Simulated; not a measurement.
Consider Sr vacancy in SrMoO4 (C2/c), charge state -2. The step: one Sr atom jumps into the vacancy from a nearby Sr site; the atom moves 3.86 Å along (0.00, -0.24, 0.47) of the unit cell; the moving atom starts with neighbours O at 2.51, O at 2.56, O at 2.58, O at 2.64, O at 2.65, 3 O at 2.71 Å and ends with O at 2.51, O at 2.56, O at 2.58, O at 2.64, O at 2.65, 3 O at 2.71 Å. A PBE band (plane-wave PAW, the Γ point alone, 96 host sites, 50 SCF runs with any check of the saddle's order, static, no finite-size correction) gives a forward barrier of 1.67 eV. The check of the saddle point's order was inconclusive, and it lies on a symmetry element of the cell, where a band can be held. The charge state is imposed; whether it is stable for some Fermi level was not computed. Forms of the defect that were not tried may lie lower.

Single points at the band's start and saddle point can refine it. Rough cost of one point, in units of the band's mean SCF on the same machine:

```json
[
 {"Level": "PBE, a 2×2×2 k-point mesh shifted by half a step", "Cost of one point": "about 10"},
 {"Level": "r2SCAN at 500 eV, the Γ point alone", "Cost of one point": "about 3"}
]
```

**Question.** Which of these move the barrier by more than 0.1 eV, and how far does each move it?

**Answer.** Not one does. PBE, a 2×2×2 k-point mesh shifted by half a step: 0.00 eV; r2SCAN at 500 eV, the Γ point alone: +0.05 eV. Each functional is compared with PBE at the same k-points.

The program is a quantum-chemistry and plane-wave code.
